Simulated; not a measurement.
A run: Mg2Si with a change (pressure 4.5 GPa); r2SCAN (PAW; 500 eV plane waves; spin-orbit coupling left out), earlier PAW set.

Input:

Input:
```yaml
crystal:
  lattice:
    - [0, 3.1345912945, 3.1345912945]
    - [3.1345912945, 0, 3.1345912945]
    - [3.1345912945, 3.1345912945, 0]
  atoms:
    - { symbol: Si, position: [0, 0, 0] }
    - { symbol: Mg, position: [0.25, 0.25, 0.25] }
    - { symbol: Mg, position: [0.75, 0.75, 0.75] }
basis: { ecutwfc: 500, ecutrho_ratio: 4, xc_grid: 4, fft_grid_basis: typed }
kpoints: { mp_grid: { grid: [9, 9, 9] } }
hamiltonian:
  xc: r2scan
  dispersion: none
  pseudopotentials: { paw: { folder: ./paw }, kind: paw }
scf: { occupations: { method: fermi_dirac, width: 0.05 } }
relax: { f_tol: 0.01, max_steps: 60, cell: { stress_tol: 0.02, p_target: 4.5 } }
output: { forces: true, stress: true }
checkpoint: { write: state.ck, write_every: 1000 }
```

Output (explanatory and most iteration lines left out):

```
Relaxation: its limit of steps is 60 (relax.max_steps)
Pseudopotential: Si, paw, valence charge 4
Pseudopotential: Mg, paw, valence charge 10
Crystal: 3 atoms, lattice volume = 61.599 Å³
Basis set: ecut = 500 eV, 1471 PW (Γ), exchange–correlation on 144×144×144 points (64 copies of the dense FFT grid, shifted against one another)
Bands: 16, of which v1, the nominal top of the filled ones, is band 12 counted from 1 (11 counted from 0)
Symmetry: 48 space group operations
Space group: Fm-3m (ITA 225), of the structure as read, at distance tolerance 3.9e-5 Å
k-points: 35 of 729
Functional: x = r2scan, c = r2scan; τ floored in thin density (d = 2e-4 eV/Å³)
SCF iter   1: F=—  HF=-4492.479206 eV  |F-HF|=—  |Δ(HF+E_count)|=         —  Δρ=3.08e-2  dr2=1.07e0  dr2_τ=9.94e-3  ethr=3.10e-3  ⟨swp⟩=5.9  Hψ=3238  notcnv=0
SCF iter   2: F=—  HF=-4492.408441 eV  |F-HF|=—  |Δ(HF+E_count)|=   7.08e-2  Δρ=1.23e-2  dr2=8.19e-2  dr2_τ=1.91e-3  ethr=3.10e-3  ⟨swp⟩=2.8  Hψ=1153  notcnv=0
SCF 1 converged in 7 iterations: F = -4492.471744 eV  dr2 = 6.47e-9
relax step   1: F+E_penalty+E_count = -4492.47174443 eV  Δ(F+E_penalty+E_count) = +0.000e0 eV  max|allowed force component| = 5.860e-17 eV/Å  Δτ_max = 0.0000 Å  P = +2.089 GPa  Ω = 61.599 Å³  (7 SCF iters, dr2 threshold 1.00e-7 eV, accepted)
[... steps on the carried basis left out ...]
relax step   5: F+E_penalty+E_count = -4492.42966911 eV  Δ(F+E_penalty+E_count) = +3.083e-4 eV  max|allowed force component| = 9.252e-17 eV/Å  Δτ_max = 0.0000 Å  P = +4.501 GPa  Ω = 59.532 Å³  stress off target by 1.31e-3 GPa  SCF on the basis re-selected at this cell (its energy is not comparable with the rows above)  (5 SCF iters)
SCF converged after 5 iterations
Free energy (F): -4492.429669 eV
Internal energy: -4492.429556 eV  (E = F + TS)
E sigma→0 (E₀):  -4492.429613 eV
Entropy (-TS):   -0.000113 eV (-0.038 meV/atom)
Fermi energy:    6.637619 eV
--- Forces (eV/Å), atoms counted from 1 ---
  atom   1  Si     0.00000000    -0.00000000     0.00000000
  atom   2  Mg     0.00000000    -0.00000000     0.00000000
  atom   3  Mg    -0.00000000    -0.00000000    -0.00000000
--- Stress (GPa, compression-positive) ---
        4.501309       0.000000       0.000000
        0.000000       4.501309       0.000000
        0.000000       0.000000       4.501309
  P = ⅓ Tr σ = 4.5013 GPa (45.013 kbar)
--- Relaxed structure (4 steps of the walk, 4 accepted, 1 SCFs on fresh bases) ---
  cell:  # Å, volume = 59.5324 Å³
    - [2.162796341892645e-34, 3.0991391174821503, 3.0991391174821503]
    - [3.0991391174821503, 2.0620333695624337e-34, 3.0991391174821503]
    - [3.0991391174821503, 3.0991391174821503, 4.829158747973799e-35]
  atoms:
    - { symbol: Si, position: [6.180118899564978e-35, -4.913427862976687e-35, -6.905466187885009e-35] }
    - { symbol: Mg, position: [0.25000000000000006, 0.25000000000000006, 0.25000000000000006] }
    - { symbol: Mg, position: [0.75, 0.75, 0.75] }
```

Load acts through the strain it causes; cell and atoms are relaxed under it. No phonon test of stability was made. The cell was made from Mg₂Si (space group Fm-3m, No. 225) by this change: pressure 4.5 GPa.
